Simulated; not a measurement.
# Generalised stacking-fault line: GaAs (zinc blende), {100} plane, cut in the gap of 1.44 Å between As and Ga layers, slip along 1/2<110> (one of the two unlike <110> directions of this polar plane)

Method: PBE (plane waves to 420 eV, PAW).

One fault in a tilted periodic cell of 12 layers (17.236 Å high, held); atoms relax along the normal alone, which with the held height raises the peaks somewhat. Slip vector 4.063 Å long. k-points: Γ-centred 7×7×2 mesh; occupations: Fermi-Dirac, 0.050 eV; spin polarisation not allowed. Spin-orbit coupling is left out.

(fraction of slip, γ (mJ/m²)): (0.000, 0); (0.083, 79); (0.167, 315); (0.250, 704); (0.333, 1218); (0.417, 1664); (0.500, 1838); (0.583, 1665); (0.667, 1219); (0.750, 705); (0.833, 315); (0.917, 79)

highest fault energy on the line: 1840 mJ/m² at 0.50 of the slip
inner minima (faults that can rest on this line): none on the points computed
steepest rise (ideal shear stress of rigid slip, from neighbouring points): 15 GPa
pressure of the held cell at the peak: -0.44 GPa
